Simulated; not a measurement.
Input:

```
CELL_PARAMETERS angstrom
      0.00000     3.25489     3.25489
      3.15952     0.00000     3.25489
      3.15952     3.25489     0.00000
ATOMIC_POSITIONS crystal
  Te 0.75000 0.75000 0.75000
  Hg 0.00000 0.00000 0.00000
```

No spin polarisation.

Method: PBEsol, PAW, cutoff 420 eV, without spin-orbit coupling. Settings: 9×9×9 k-points, 0.05 eV Fermi–Dirac smearing.

Task: What pressure (mean of the normal stresses, compression positive) does the calculation give?

Result: 1.3 GPa.

Task: What space group does the calculation give?

Result: I-4m2 (No. 119).

The cells carry an imposed strain or load. No phonon test of stability was made. The cell was made from HgTe in the zinc blende structure (space group F-43m, No. 216) by this change: uniaxial strain ε_xx = −2.93 %.
